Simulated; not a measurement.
Amorphous Si26O46, 72 atoms at 2.32 g/cm³, one PBE-relaxed geometry, zone centre. Methods: PBE, scalar-relativistic without spin-orbit coupling; r2SCAN, scalar-relativistic without spin-orbit coupling; HSE06, scalar-relativistic without spin-orbit coupling; PBE0, scalar-relativistic without spin-orbit coupling. Plane waves to 420 eV (r2SCAN 500 eV); exact exchange is cut at the cell's faces. The usual formal charges leave 12 electrons over, so the level spacing at the Fermi energy parts defect or band states and needn't be the band gap. All four runs are spin-polarised and end in a broken-symmetry state: the net moment is zero, but local moments of opposite sign remain (about 2 μB per cell in absolute value). Whether another spin state lies lower was not checked. At PBE the level spacing at the Fermi energy parts levels of unlike spin. At PBE the levels at both edges of the gap are localised (band-tail or defect states), and the nearest spread-out levels lie 4.0 eV apart at the zone centre.

It comes from a melt-quench run on a machine-learned potential (CHGNet), relaxed afterwards by DFT. O atoms were pushed apart under 1.9 Å during the dynamics, to hinder bonds among them. The hot cell started wider than the set density and was brought back towards it in steps. It is the lowest in DFT energy of 2 quenches. It is a model cell: composition and starting density were chosen by hand, and all elements were melted together. No dispersion term was used. Its density was set by hand to 2.32 g/cm³. The simulated quench (nominally 590 K/ps over its main leg) is rapid and tends to freeze in more defects than a deposited or slowly cooled glass has. Values belong to this one cell and scatter from quench to quench. The volume was held where the preparation left it, at a PBE pressure of 0.0 GPa. Stress components on the final sampling reach 1.4 GPa.

The relaxation ran on the zone centre alone. At PBE the level spacing at the Fermi energy is 0.62 eV on a 2×2×2 Γ-centred mesh, and the spacing at the zone centre alone 0.64 eV.

**Question.** What zone-centre spacing does r2SCAN give, roughly?

**Answer.** 0.98 eV (+0.34 eV against PBE).

**Question.** What zone-centre spacing does HSE06 give, roughly?

**Answer.** 1.47 eV (+0.83 eV against PBE).

**Question.** What zone-centre spacing does PBE0 give, roughly?

**Answer.** 2.21 eV (+1.56 eV against PBE).

The highest filled and the lowest empty state spread over these numbers of atoms (participation numbers): PBE: 7.0 and 6.0; r2SCAN: 6.7 and 5.5; HSE06: 6.5 and 5.3; PBE0: 6.4 and 5.3.
